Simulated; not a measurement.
```
CdRbF3
1.0
    4.41095     0.00000     0.00000
    0.00000     4.41095     0.00000
    0.00000     0.00000     4.41095
Rb Cd F
1 1 3
Cartesian
  0.00000   0.00000   0.00000
  2.20547   2.20547   2.20547
  0.00000   2.20547   2.20547
  2.20547   0.00000   2.20547
  2.20547   2.20547   0.00000
```

The cell is a database entry relaxed within its symmetry; it need not be the phase found at ambient conditions.

**Question.** Is this relaxed cell dynamically stable according to harmonic phonons (finite displacements on a 4×4×4 mesh, PBEsol functional, plane-wave PAW, k mesh 8×8×8)? If not, where is the strongest instability?

**Answer.** No. The softest mode is 60i cm⁻¹ at q = (-0.500, -0.500, -0.500) in fractions of the reciprocal vectors of this cell, and 22 of the 64 wave vectors of the mesh carry a mode beyond 15i cm⁻¹.
